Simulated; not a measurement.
Base system: TiO2 in the rutile structure (space group P4_2/mnm, No. 136; a = 4.597 Å, c = 2.954 Å).

Computed with DFT with r2SCAN, PAW potentials and a 500 eV plane-wave cutoff, spin-orbit coupling left out.

Before the change:

* **Volume per atom**: 10.40 Å³

Perturbation: full substitution Ti → V; the structure is relaxed again.

Problem. What happens to the volume per atom?

Solution. The volume per atom drops by 0.68 Å³ (10.40 Å³ → 9.72 Å³).

The magnetic state is the one reached from the starting moments; the real material's order can differ, and small cells can't hold many antiferromagnetic ones. Whether these cells are dynamically stable was not tested. No Hubbard U is applied, and correlation can decide whether such a compound is a metal. Spin-polarised in the final run: VO2; the other runs are not.
